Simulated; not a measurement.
# Fe8N: Fe → Os

The reference is Fe8N (space group I4/mmm, No. 139; a = 5.5688 Å, c = 6.1432 Å; ferromagnetic; a cell from a computed database, its experimental status unchecked).

Now apply this change: every Fe is replaced by Os; the structure is relaxed again.

Computed with DFT with PBEsol, PAW potentials and a 420 eV plane-wave cutoff, without spin-orbit coupling. Settings: 10×10×10 k-points, 0.05 eV Fermi–Dirac smearing, for the changed cell.

```csv
quantity,base,changed,shift
volume per atom,10.58 Å³,13.13 Å³,+2.55 Å³
space group,I4/mmm (No. 139),Fm-3m (No. 225),–
shortest interatomic distance,3.405 bohr,3.901 bohr,+0.4966 bohr
band gap,zero,zero,–
```

Final structure:

```
CELL_PARAMETERS angstrom
      0.00000     3.89485     3.89485
      3.89485     0.00000     3.89485
      3.89485     3.89485     0.00000
ATOMIC_POSITIONS crystal
  Os 0.75000 0.75000 0.75000
  Os 0.25000 0.25000 0.25000
  Os 0.26502 0.26502 0.73498
  Os 0.73498 0.73498 0.26502
  Os 0.73498 0.26502 0.26502
  Os 0.26502 0.73498 0.73498
  Os 0.26502 0.73498 0.26502
  Os 0.73498 0.26502 0.73498
  N  0.00000 0.00000 0.00000
```

The magnetic state is the one reached from the starting moments; the real material's order can differ, and small cells can't hold many antiferromagnetic ones. Stability against distortions was not tested. As relaxed here, Os8N is a hypothetical phase, not in the database extracts checked. Spin-polarised in the final run: base; the other runs are not. An odd electron count without spin: Os8N.
